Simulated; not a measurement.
Start of a relaxation of Ga(P,As) alloy cell Ga2AsP (wurtzite start), prepared with a machine-learned potential:

```
CELL_PARAMETERS angstrom
      7.92258     0.00000     0.00000
      0.00000     6.86587     0.00000
      0.00000     0.00000     6.52400
ATOMIC_POSITIONS crystal
  Ga 0.00000 0.32131 0.99188
  Ga 0.50000 0.32131 0.99188
  Ga 0.25000 0.84591 0.01172
  Ga 0.75000 0.84591 0.01172
  Ga 0.25000 0.15409 0.51172
  Ga 0.75000 0.15409 0.51172
  Ga 0.50000 0.67869 0.49188
  Ga 0.00000 0.67869 0.49188
  As 0.00000 0.33148 0.37375
  As 0.50000 0.33148 0.37375
  P  0.25000 0.83568 0.37464
  P  0.75000 0.83568 0.37464
  P  0.25000 0.16432 0.87464
  P  0.75000 0.16432 0.87464
  As 0.50000 0.66852 0.87375
  As 0.00000 0.66852 0.87375
```

Level of theory: PBE (plane waves to 420 eV, PAW). No spin–orbit coupling. Its k-point mesh 3×4×4, Fermi–Dirac width 0.01 eV.

Held fixed: nothing of the cell; free forces relaxed under 0.03 eV/Å.

### Question
What does it relax into, and how much energy is released?

### Answer
The energy falls by 0.075 eV, and the end has space group Pmc2_1, which the start had and the run cannot lower.

```
CELL_PARAMETERS angstrom
      7.92603     0.00000     0.00000
      0.00000     6.86075     0.00000
      0.00000     0.00000     6.53444
ATOMIC_POSITIONS crystal
  Ga 0.00000 0.32602 0.99458
  Ga 0.50000 0.32602 0.99458
  Ga 0.25000 0.84080 0.00775
  Ga 0.75000 0.84080 0.00775
  Ga 0.25000 0.15920 0.50775
  Ga 0.75000 0.15920 0.50775
  Ga 0.50000 0.67398 0.49458
  Ga 0.00000 0.67398 0.49458
  As 0.00000 0.33136 0.37476
  As 0.50000 0.33136 0.37476
  P  0.25000 0.83542 0.37491
  P  0.75000 0.83542 0.37491
  P  0.25000 0.16458 0.87491
  P  0.75000 0.16458 0.87491
  As 0.50000 0.66864 0.87476
  As 0.00000 0.66864 0.87476
```
